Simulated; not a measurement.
Input and output of a self-consistent single point for Ir (Fm-3m, 1 atom in the cell) (unnamed code).

Method of the run: PBE, PAW files (plane waves; the unnamed code).

```yaml
crystal:
  lattice:
    - [0.00000, 1.95587, 1.95587]
    - [1.95587, 0.00000, 1.95587]
    - [1.95587, 1.95587, 0.00000]
  atoms:
    - { symbol: Ir, position: [0.00000, 0.00000, 0.00000] }
```

Reference input (self-consistent single point, DFT, PBE, plane waves, PAW files): basis.ecutwfc = 420 eV; kpoints.mp_grid.grid = 19 19 19; hamiltonian.xc = pbe; hamiltonian.pseudopotentials = {kind: paw} (the program's default PAW files); scf.occupations.method = cold; scf.occupations.width = 0.136 eV. This run's input differs from it in these lines:

Unnamed-code input:
```diff
@@ -8,3 +8,3 @@
 basis:
-  ecutwfc: 420.0
+  ecutwfc: 735.0
 kpoints:
```

The program printed (abridged):

```
SCF iter   1: F=—  HF=-11936.889620 eV  |F-HF|=—  |Δ(HF+E_count)|=         —  Δρ=4.71e-2  dr2=2.48e-1  ethr=3.10e-3  ⟨swp⟩=5.0  Hψ=15754  notcnv=0
all-band conjugate gradients solve this SCF's bands
preconditioner: auto → none
SCF iter   2: F=—  HF=-11936.828775 eV  |F-HF|=—  |Δ(HF+E_count)|=   6.08e-2  S|Δr|=    0.00e0  Δρ=2.44e-2  dr2=6.08e-2  ethr=1.46e-3  ⟨swp⟩=2.0  Hψ=5404  notcnv=0  defer=67
SCF iter   3: F=—  HF=-11936.812714 eV  |F-HF|=—  |Δ(HF+E_count)|=   1.61e-2  S|Δr|=    0.00e0  Δρ=2.08e-3  dr2=1.88e-4  ethr=3.58e-4  ⟨swp⟩=2.0  Hψ=4451  notcnv=0  defer=67
SCF iter   4: F=—  HF=-11936.812997 eV  |F-HF|=—  |Δ(HF+E_count)|=   2.83e-4  S|Δr|=    0.00e0  Δρ=1.58e-4  dr2=2.97e-6  ethr=1.10e-6  ⟨swp⟩=2.3  Hψ=4268  notcnv=0  defer=67
SCF iter   5: F=—  HF=-11936.813004 eV  |F-HF|=—  |Δ(HF+E_count)|=   6.37e-6  S|Δr|=    0.00e0  Δρ=1.79e-5  dr2=2.45e-8  ethr=5.88e-10  ⟨swp⟩=7.6  Hψ=14765  notcnv=0
SCF iter   6: F=-11936.813004 eV  HF=-11936.813004 eV  |F-HF|=2.22e-10  |Δ(HF+E_count)|=   3.32e-9  S|Δr|=    0.00e0  Δρ=1.90e-6  dr2=4.15e-10  ethr=1.44e-10  ⟨swp⟩=2.0  Hψ=9618  notcnv=0
SCF 1 converged in 6 iterations: F = -11936.813004 eV  dr2 = 4.15e-10
Stability not checked (fill_not_monotonic)
Free energy (F): -11936.813004 eV
Internal energy: -11936.811098 eV  (E = F + TS)
E sigma→0 (E₀):  -11936.812369 eV
Entropy (-TS):   -0.001905 eV (-1.905 meV/atom)
Fermi energy:    24.019909 eV
--- Forces (eV/Å), atoms counted from 1 ---
  atom   1  Ir    -0.00000000     0.00000000    -0.00000000
--- Stress (GPa, compression-positive) ---
      -10.149774       0.000000       0.000000
       -0.000000     -10.149774       0.000000
        0.000000      -0.000000     -10.149774
  P = ⅓ Tr σ = -10.1498 GPa (-101.498 kbar)
  The stress holds the Pulay correction. Without it, at fixed plane waves, as pw.x and ABINIT print it: P = -10.1508 GPa
```

The run converged in 6 iterations. Against the reference run the free energy drops by 1.6 meV/atom and the pressure moves little (-10.12 to -10.15 GPa).

The starting cell comes from a database of computed structures (which also holds hypothetical and non-ambient phases and stackings), without a prior relaxation at this level. Its lattice was rescaled by a random factor within 2.5 % of one. Spin polarisation is off. The unnamed code's pressure includes its estimate of the finite-basis (Pulay) stress.
